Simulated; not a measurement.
## Defect calculation: Y on the Si site (Y_Si) in beta Si3N4

All values below come from PBE, PAW (plane waves to 420 eV). Cell: 84 sites, 1×1×3; final energies on a 2×2×2 shifted mesh. Site at the start: the Si(2,4-fold) site. Charged cells carry a point-charge image correction with potential alignment at far atoms. Dielectric constants: PBE linear response of the host. Host gap at this level: 4.25 eV. Finite-size and sampling errors can reach tenths of an eV here. PBE underestimates the host's gap, which shifts levels and can delocalise carriers. Spin–orbit coupling is left out. Each state is the lowest found from its start.

Formation energies E_f are given with the Fermi level at the valence-band maximum. Chemical conditions: N-rich (Δμ(Si) = -2.47 eV, Δμ(Y) = -3.40 eV, bounded by YN (Fm-3m); only phases computed here count, gases as isolated molecules at 0 K); Si-rich (Δμ(Si) = 0.00 eV, Δμ(Y) = -1.54 eV, bounded by YN (Fm-3m); only phases computed here count, gases as isolated molecules at 0 K). Reference phases: Si: silicon, Y: hcp Y.

| charge | moment (μB) | largest move off a lattice site (Å) | image correction with alignment (eV) | E_f, N-rich (eV) | E_f, Si-rich (eV) |
|---|---|---|---|---|---|
| +1† | not spin-polarised | 0.47 | 0.29 | – | – |
| 0† | 1.0 | 0.43 | 0.00 | 4.59 | 5.21 |
| −1 | not spin-polarised | 0.42 | -0.01 | 4.68 | 5.30 |

† Not settled in this cell, so no level is given: charge +1: a level filled in part, no spin-polarised start tried, level within 0.1 eV of a band edge or past it; charge 0: level within 0.1 eV of a band edge or past it.

Flagged in the runs: a doubtful potential alignment, a host whose relaxation on this sampling wasn't shown to rest, a strain field that reaches the edge of the cell.

All states together cost roughly 80 core-minutes.
